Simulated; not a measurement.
Base system: AlAs in the zinc blende structure (space group F-43m, No. 216; a = 5.678 Å).

Structures relaxed with r2SCAN (plane waves to 500 eV, PAW, no SOC).

Base:

Simulated powder pattern, Cu Kα1, λ = 1.54056 Å (kinematic, ideal powder, no thermal factors, no anomalous dispersion; the 8 strongest lines at most, above 2 %, up to 2θ = 90°):

```
2θ (°)  I/Imax (%)    hkl
------  ----------  -----
27.18          100  (111)
31.49           19  (200)
45.13           60  (220)
53.48           45  (311)
65.73          9.6  (400)
72.50           18  (331)
83.30           20  (422)
89.65           14  (333)
```

One thing is altered: full substitution Al → Ga, then cell and atoms are relaxed.

Question: Predict the new powder pattern.

Answer: 
Simulated powder pattern, Cu Kα1, λ = 1.54056 Å (kinematic, ideal powder, no thermal factors, no anomalous dispersion; the 8 strongest lines at most, above 2 %, up to 2θ = 90°):

```
2θ (°)  I/Imax (%)    hkl
------  ----------  -----
27.23          100  (111)
45.22           75  (220)
53.59           45  (311)
65.87           12  (400)
72.67           18  (331)
83.50           24  (422)
89.87           14  (511)
```

The indices refer to each structure's own conventional cell; one index is shown for lines that coincide.

Stability against distortions was not tested.

The program is an electronic-structure code.
